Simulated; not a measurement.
## Pressure series in Ag2O

The parent structure is Ag₂O (space group Pn-3m, No. 224; a = 4.812 Å).

Cell and atoms are relaxed at each pressure.

Method: DFT with PBE, PAW potentials and a 420 eV plane-wave cutoff, spin-orbit coupling left out.

Notes on the quantities. enthalpy: H = E + PV relative to the base's energy.

```
variant              density       enthalpy
----------------  ----------  -------------
base              6.91 g/cm³              –
pressure −2 GPa   6.70 g/cm³  -0.24 eV/atom
pressure −1 GPa          ___  -0.12 eV/atom
pressure 0.3 GPa         ___  +0.03 eV/atom
pressure 0.7 GPa         ___  +0.08 eV/atom
pressure 1.5 GPa  7.05 g/cm³  +0.17 eV/atom
pressure 3 GPa    7.18 g/cm³  +0.34 eV/atom
pressure 5 GPa           ___  +0.56 eV/atom
pressure 10 GPa   7.69 g/cm³  +1.09 eV/atom
```

**Question.** What belongs in the blanks?

**Answer.** 
- pressure −1 GPa, density: 6.80 g/cm³
- pressure 0.3 GPa, density: 6.93 g/cm³
- pressure 0.7 GPa, density: 6.97 g/cm³
- pressure 5 GPa, density: 7.34 g/cm³

The mesh was chosen for an insulator and is coarse for the gapless case. Load acts through the strain it causes; cell and atoms are relaxed under it. Stability against distortions was not tested. Competing high-pressure phases were not computed. No Hubbard U is applied, and correlation can decide whether such a compound is a metal. All final runs are without spin polarisation.
